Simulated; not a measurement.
Structures of equal composition on the (100) surface of rock-salt TiC: a layer of Cu, one atom over each C; a layer of Cu, one atom over each Ti. The slabs share one bottom face, and each structure is named by its start. These are constructed structures in small cells; real faces may alloy, dewet or reconstruct in larger ones, and not all known structures of the face are among them. Slabs of about 13 Å with all that they carry, Fermi-Dirac smearing of 0.1 eV. Bottom of the slabs: a bare face, its two planes held. Relaxed from the named starts with such symmetry as they have, on meshes of like density; energies extrapolated to zero smearing; no spin-orbit coupling, no U. Spin-polarised runs, if any, are marked in brackets, and their order is one that fits the cell; the others ran without spin.

Host crystal: rock-salt TiC, a metal or without a clear band gap (PBE).

The numbers are results of PBE (plane waves to 420 eV, PAW), not measurements.

Question: Put the candidates in order of energy per 1x1 cell, lowest first, for PBE.

Answer: a layer of Cu, one atom over each C (0.000 eV), a layer of Cu, one atom over each Ti (1.104 eV)
